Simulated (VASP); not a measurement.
**ZrS2: energy against strain**

ZrS2 (1T layered, P-3m1, 24.874 Å³/atom and stress up to 0.20 GPa in the relaxed cell, c along z) under an equal strain ε along x and y, with z held. PBE in VASP (plane waves, PAW), 480 eV, 10×10×6 Γ-centred mesh, Gaussian smearing 0.05 eV; ions are relaxed, or left where forces stay under 0.02 eV/Å, within the symmetry of each cell. Against the start cell, which lies near the measured one, the relaxed cell differs by 10.5 % in volume and 8.9 % in c; the values below rest on it.

Here s stands for strain and y for E less E0.

```
strain (%)  E less E0 (meV/atom)
----------  --------------------
-3.00                          ?
-1.50                       5.05
-1.00                       2.21
-0.50                       0.53
0.00                        0.00
0.50                        0.55
1.00                        2.16
1.50                        4.79
```

**Question.** Fit y against s with a parabola, and predict the withheld value at s = -3.00.

**Answer.** Least squares gives y = -0.004 - 0.0614·s + 2.1886·s². Residuals (row less fit): 0.038, -0.036, -0.044, 0.004, 0.038, 0.037, -0.038; standard error 0.047 (degrees of freedom: 4). Twice the quadratic coefficient over the volume, 2 × 2.1886 meV × 10⁴ × 0.1602 / 24.874 Å³, is the elastic constants 2(C11 + C12) = 282 ± 3 GPa (± standard error of the fit, which holds the terms cut off). At the withheld row, y = -0.004 - 0.0614 × (-3.0) + 2.1886 × (-3.0)² = 19.878 meV/atom. The calculation gives 20.92 meV/atom, 1.042 meV/atom above the prediction (5.0 % of the calculated value). The row lies outside the fitted rows, so this is an extrapolation. From the scatter of the fitted rows alone, a prediction at this place has a standard error of 0.180 meV/atom, so the miss is 5.8 times that.

A polynomial of degree 3 through the 12 other runs of the series gives 20.89 there, so most of the miss is curvature that the fit leaves out. For ZrS2: without a dispersion term in the relaxation, distances and binding between the weakly bound layers, chains or molecules are unreliable, and so is what depends on them. Rows are the converged runs of the series near zero and its far end, less any whose ions stayed unrelaxed beside relaxed ones; series whose fitted rows scatter by over a few per cent of the range, as at a crossing or softening among them, aren't shown in this form. Most that stay on the fit to the last digits aren't either.
